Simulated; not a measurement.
Start of a relaxation of Bi2(Te,Se)3 alloy cell Bi2SeTe2 (tetradymite start):

```
CELL_PARAMETERS angstrom
      8.69333     0.00000     0.00000
     -4.34667     7.52865     0.00000
      0.00000    -2.50955    10.01111
ATOMIC_POSITIONS crystal
  Bi 0.20000 0.40000 0.20000
  Bi 0.20000 0.90000 0.20000
  Bi 0.70000 0.40000 0.20000
  Bi 0.70000 0.90000 0.20000
  Bi 0.30000 0.60000 0.80000
  Bi 0.30000 0.10000 0.80000
  Bi 0.80000 0.60000 0.80000
  Bi 0.80000 0.10000 0.80000
  Se 0.00000 0.00000 0.00000
  Te 0.00000 0.50000 0.00000
  Te 0.50000 0.00000 0.00000
  Se 0.50000 0.50000 0.00000
  Te 0.10550 0.21100 0.63300
  Te 0.10550 0.71100 0.63300
  Se 0.60550 0.21100 0.63300
  Se 0.60550 0.71100 0.63300
  Te 0.39450 0.78900 0.36700
  Te 0.39450 0.28900 0.36700
  Te 0.89450 0.78900 0.36700
  Te 0.89450 0.28900 0.36700
```

Method: PBE+D3(BJ) (plane waves to 420 eV, PAW). Scalar-relativistic, without spin–orbit coupling. Its k-point mesh 3×3×3, Fermi–Dirac width 0.01 eV.

Held fixed: nothing of the cell; free forces relaxed under 0.03 eV/Å.

What does it relax into, and how much energy is released?

The energy falls by 0.484 eV, and the end has space group P1.

```
CELL_PARAMETERS angstrom
      8.59301     0.00151    -0.00145
     -4.29520     7.44604     0.00114
     -0.00210    -2.48171     9.96634
ATOMIC_POSITIONS crystal
  Bi 0.20307 0.39306 0.19223
  Bi 0.19650 0.90331 0.20186
  Bi 0.69607 0.40198 0.19420
  Bi 0.70269 0.89149 0.18661
  Bi 0.30929 0.59906 0.79765
  Bi 0.30203 0.10844 0.80444
  Bi 0.79218 0.60260 0.80514
  Bi 0.79668 0.09401 0.79948
  Se 0.99852 0.99844 0.99236
  Te 0.00233 0.49952 0.99464
  Te 0.49620 0.99811 0.99926
  Se 0.49870 0.49876 0.99760
  Te 0.10219 0.20691 0.62126
  Te 0.10485 0.71127 0.63116
  Se 0.60736 0.21899 0.65343
  Se 0.60867 0.71430 0.64254
  Te 0.39929 0.78921 0.36650
  Te 0.40130 0.29556 0.37863
  Te 0.89057 0.78962 0.37699
  Te 0.89149 0.28537 0.36401
```
